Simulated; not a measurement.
Input for a Pt slab with (111) faces (9 atoms a cell, 9 planes), at the in-plane lattice given, and its output, shortened (many SCF lines, notices, the band table are left out).

Input:
```yaml
crystal:
  lattice:
    - [2.77185858, 0.0, 0.0]
    - [1.38592929, 2.40049995, 0.0]
    - [0.0, 0.0, 35.5]
  atoms:
    - { symbol: Pt, position: [0.33333333, 0.33333333, 0.22535211] }
    - { symbol: Pt, position: [0.66666667, 0.66666667, 0.28910459] }
    - { symbol: Pt, position: [0.0, 0.0, 0.35285707] }
    - { symbol: Pt, position: [0.33333333, 0.33333333, 0.41660955] }
    - { symbol: Pt, position: [0.66666667, 0.66666667, 0.48036203] }
    - { symbol: Pt, position: [0.0, 0.0, 0.54411451] }
    - { symbol: Pt, position: [0.33333333, 0.33333333, 0.607867] }
    - { symbol: Pt, position: [0.66666667, 0.66666667, 0.67161948] }
    - { symbol: Pt, position: [0.0, 0.0, 0.73537196] }
basis:
  ecutwfc: 420
  ecutrho_ratio: 4
  xc_grid: 2
  fft_grid_basis: typed
kpoints:
  mp_grid: { grid: [12, 12, 1] }
hamiltonian:
  xc: pbe
  dispersion: none
  pseudopotentials: { kind: paw }
scf:
  n_extra_bands: 17
  occupations: { method: fermi_dirac, width: 0.1 }
efield:
  axis: 3
  dipole_correction: true
relax:
  f_tol: 0.03
  max_steps: 120
  adjacent_minimum: "off"
output:
  forces: true
  dos: { e_range: [-8.0, 4.0], de: 0.1, projected: true }
  write_density: true
  volumetric_format: npy
  bader: true
```

```
Relaxation: its limit of steps is 120 (relax.max_steps)
Pseudopotentials: kind: paw
Pseudopotential: Pt, paw, valence charge 18
Functional definition: PBE
Crystal: 9 atoms, lattice volume = 236.212 Å³
Basis set: ecut = 420 eV, 4631 PW (Γ), exchange–correlation on 40×40×480 points (8 copies of the dense FFT grid, shifted against one another)
Bands: 98, of which v1, the nominal top of the filled ones, is band 81 counted from 1 (80 counted from 0)
Symmetry: 6 space group operations
k-points: 19 of 144 (time reversal used)
Initial density: superposition of atomic densities (neutral atoms: chi_scale 0, normalization atom), corrected by the library's trained network
Initial wavefunctions: pseudopotential atomic-orbital guess
Eigensolver: davidson
Functional: x = pbe(κ = 0.804, μ = 0.2195149727645171), c = pbe(β = 0.06672455060314922)
SCF iter   1: F=—  HF=-112706.210656 eV  |F-HF|=—  |Δ(HF+E_count)|=         —  Δρ=1.61e-2  dr2=1.96e1  ethr=1.77e-3  p=-0.000 e·Å  D=-8.17e-8 V/Å  ΔV_dip=0.00 eV  dr2_dipole=5.00e-6  V_vac-E_F(+/−)=5.07/5.07 eV  ⟨swp⟩=8.1  Hψ=8063  notcnv=0  defer=25
all-band conjugate gradients solve this SCF's bands
preconditioner: auto → LDOS
SCF iter   2: F=—  HF=-112706.105006 eV  |F-HF|=—  |Δ(HF+E_count)|=   1.06e-1  Δρ=3.46e-3  dr2=1.66e-1  ethr=1.77e-3  p=0.000 e·Å  D=8.00e-5 V/Å  ΔV_dip=-0.00 eV  dr2_dipole=4.60e-7  V_vac-E_F(+/−)=5.69/5.69 eV  ⟨swp⟩=1.9  Hψ=2205  notcnv=0  defer=44
SCF iter   3: F=—  HF=-112706.107792 eV  |F-HF|=—  |Δ(HF+E_count)|=   2.79e-3  Δρ=2.35e-3  dr2=4.49e-2  ethr=1.03e-4  p=-0.000 e·Å  D=-5.68e-5 V/Å  ΔV_dip=0.00 eV  dr2_dipole=2.67e-6  V_vac-E_F(+/−)=5.58/5.58 eV  ⟨swp⟩=2.0  Hψ=2681  notcnv=0  defer=56
SCF iter   4: F=—  HF=-112706.101504 eV  |F-HF|=—  |Δ(HF+E_count)|=   6.29e-3  Δρ=5.84e-4  dr2=3.89e-3  ethr=2.77e-5  p=0.000 e·Å  D=1.00e-5 V/Å  ΔV_dip=-0.00 eV  dr2_dipole=8.67e-11  V_vac-E_F(+/−)=5.67/5.67 eV  ⟨swp⟩=2.0  Hψ=2693  notcnv=0  defer=56
SCF iter   5: F=—  HF=-112706.101484 eV  |F-HF|=—  |Δ(HF+E_count)|=   1.99e-5  Δρ=3.02e-4  dr2=1.07e-3  ethr=2.40e-6  p=0.000 e·Å  D=7.03e-6 V/Å  ΔV_dip=-0.00 eV  dr2_dipole=2.23e-7  V_vac-E_F(+/−)=5.66/5.66 eV  ⟨swp⟩=2.6  Hψ=2722  notcnv=0  defer=54
SCF iter   6: F=—  HF=-112706.101491 eV  |F-HF|=—  |Δ(HF+E_count)|=   6.83e-6  Δρ=1.28e-4  dr2=2.79e-4  ethr=6.61e-7  p=-0.000 e·Å  D=-1.13e-5 V/Å  ΔV_dip=0.00 eV  dr2_dipole=1.33e-8  V_vac-E_F(+/−)=5.66/5.66 eV  ⟨swp⟩=1.5  Hψ=1920  notcnv=0  defer=54
SCF iter   7: F=—  HF=-112706.101481 eV  |F-HF|=—  |Δ(HF+E_count)|=   9.77e-6  Δρ=4.78e-5  dr2=2.89e-5  ethr=1.72e-7  p=-0.000 e·Å  D=-4.77e-6 V/Å  ΔV_dip=0.00 eV  dr2_dipole=2.51e-10  V_vac-E_F(+/−)=5.66/5.66 eV  ⟨swp⟩=1.5  Hψ=1874  notcnv=0  defer=54
SCF iter   8: F=-112706.101482 eV  HF=-112706.101485 eV  |F-HF|=2.28e-6  |Δ(HF+E_count)|=   3.30e-6  Δρ=1.83e-5  dr2=2.72e-6  ethr=1.39e-8  p=-0.000 e·Å  D=-2.81e-6 V/Å  ΔV_dip=0.00 eV  dr2_dipole=2.42e-9  V_vac-E_F(+/−)=5.66/5.66 eV  ⟨swp⟩=10.5  Hψ=8106
SCF 1 converged in 8 iterations: F = -112706.101482 eV  dr2 = 2.72e-6
relax step   1: F+E_penalty+E_count = -112706.10148246 eV  Δ(F+E_penalty+E_count) = +0.000e0 eV  max|allowed force component| = 5.480e-1 eV/Å  Δτ_max = 0.0000 Å  (8 SCF iters, dr2 threshold 2.25e-5 eV, accepted)
Initial density: handed on by an earlier stage of this run
Initial wavefunctions: those handed on with the density
preconditioner: auto → LDOS
SCF 2 converged in 8 iterations: F = -112706.190538 eV  dr2 = 5.40e-6
relax step   2: F+E_penalty+E_count = -112706.19053804 eV  Δ(F+E_penalty+E_count) = -8.906e-2 eV  max|allowed force component| = 3.459e-1 eV/Å  Δτ_max = 0.1948 Å  (8 SCF iters, dr2 threshold 1.88e-5 eV, accepted)
preconditioner: auto → LDOS
SCF 3 converged in 7 iterations: F = -112706.217947 eV  dr2 = 2.27e-6
relax step   3: F+E_penalty+E_count = -112706.21794661 eV  Δ(F+E_penalty+E_count) = -2.741e-2 eV  max|allowed force component| = 1.601e-2 eV/Å  Δτ_max = 0.0902 Å  (7 SCF iters, dr2 threshold 7.48e-6 eV, accepted)
SCF iter   1: F=—  HF=-112706.217944 eV  |F-HF|=—  |Δ(HF+E_count)|=         —  Δρ=2.03e-5  dr2=2.28e-6  ethr=1.40e-9  p=-0.000 e·Å  D=-4.12e-6 V/Å  ΔV_dip=0.00 eV  dr2_dipole=1.26e-7  V_vac-E_F(+/−)=5.71/5.71 eV  ⟨swp⟩=1.3  Hψ=4457  notcnv=0
preconditioner: auto → LDOS
SCF 4 converged in 4 iterations: F = -112706.217948 eV  dr2 = 3.67e-8
relax step   4: F+E_penalty+E_count = -112706.21794844 eV  Δ(F+E_penalty+E_count) = -1.825e-6 eV  max|allowed force component| = 1.587e-2 eV/Å  Δτ_max = 0.0000 Å  (4 SCF iters, accepted)
the relaxation is at rest under the 6 symmetry operations that the run kept from its start: a minimum is not shown …
SCF converged after 4 iterations
Stability not checked (too_few_readings)
Free energy (F): -112706.217948 eV
Harris-Foulkes:  -112706.217948 eV  (|F-HF|=2.90e-8)
Internal energy: -112705.724635 eV  (E = F + TS)
E sigma→0 (E₀):  -112705.971292 eV
Entropy (-TS):   -0.493314 eV (-54.813 meV/atom)
Fermi energy:    10.965653 eV
Dipole field:    D = -0.000017 V/Å  (p = -0.000023 e·Å, saw-weighted, corrected)
Work function:   Φ+ = 5.7132 eV   Φ− = 5.7126 eV
Levels:          The Fermi level and band energies are counted from a zero that moves with the ramp; work functions are not
--- Per-component energies (eV) ---
  E_band       = -3129.985597
  E_kinetic    = 5733.291541
  E_local      = -374189.840756  (includes V_loc(G=0)·N_el)
  E_nonlocal   = 1799.491242
  E_hartree    = 184422.235720
  E_xc         = -2353.050462
  E_vxc        = -2721.414012  (∫ρ·V_xc dr)
  E_paw        = -85085.791989  (= ΣΔE_a)
  E_vpaw       = -2595.976223  (= ΣTr[D̂ρ^β])
  E_aug_tail   = 0.001860  (compensation charges beyond the density's cutoff)
  E_efield     = 0.000000  (sawtooth field / dipole correction)
  E_vefield    = 0.000000  (∫n·V_field dr)
  E_ewald      = 156967.938210
  E_smearing   = -0.493314  (= −TS)
  E_closure    = -0.000000  (closes the sum)
  Σ components = -112706.217948   (vs F -112706.217948, Δ=0.00e0)
  [band-id]    e_kinetic+e_local+e_nonlocal+2·e_hartree+e_vxc+e_vpaw+e_augmentation_tail+e_vefield = -3129.974908   (vs E_band -3129.985597, Δ=1.07e-2)
--- Forces (eV/Å), atoms counted from 1 ---
  atom   1  Pt    -0.00000000    -0.00000000    -0.00841080
  atom   2  Pt     0.00000000     0.00000000    -0.00834545
  atom   3  Pt     0.00000000     0.00000000    -0.01586853
  atom   4  Pt     0.00000000     0.00000000     0.00297958
  atom   5  Pt     0.00000000     0.00000000     0.00000149
  atom   6  Pt     0.00000000     0.00000000    -0.00296440
  atom   7  Pt    -0.00000000    -0.00000000     0.01586768
  atom   8  Pt    -0.00000000    -0.00000000     0.00836271
  atom   9  Pt     0.00000000     0.00000000     0.00837837
  max |Σ_I F_I| component: 6.65e-7 eV/Å
--- Relaxed structure (4 steps of the walk, 4 accepted, 0 SCFs on fresh bases) ---
  F+E_penalty+E_count = -112706.21794844 eV   max|allowed force component| = 1.587e-2 eV/Å
  atoms:
    - { symbol: Pt, position: [0.33333333333333337, 0.3333333333333333, 0.21826050658727103] }
    - { symbol: Pt, position: [0.6666666666666667, 0.6666666666666666, 0.2842176859767111] }
    - { symbol: Pt, position: [-9.103916782750848e-35, 8.171611565212106e-35, 0.3495056695187455] }
    - { symbol: Pt, position: [0.33333333333333337, 0.3333333333333333, 0.41484975587650136] }
    - { symbol: Pt, position: [0.6666666666666667, 0.6666666666666666, 0.4803619628842017] }
    - { symbol: Pt, position: [-1.6100072819117473e-34, 1.7531821176273243e-34, 0.5458741814722095] }
    - { symbol: Pt, position: [0.33333333333333337, 0.3333333333333333, 0.6112183398377745] }
    - { symbol: Pt, position: [0.6666666666666667, 0.6666666666666666, 0.6765064382866816] }
    - { symbol: Pt, position: [6.071363654934008e-34, -5.734985571221587e-34, 0.7424637595599032] }
--- Bader charges: 9 sites ---
  site symbol  charge [e]  shift [e]
     0     Pt     -0.0437     0.0000
     1     Pt      0.0377     0.0000
     2     Pt      0.0069     0.0000
     3     Pt     -0.0006     0.0000
     4     Pt     -0.0005     0.0000
     5     Pt     -0.0006     0.0000
     6     Pt      0.0069     0.0000
     7     Pt      0.0377     0.0000
     8     Pt     -0.0437     0.0000
  estimated error of the sums over rays = 1.4e-4 e
```
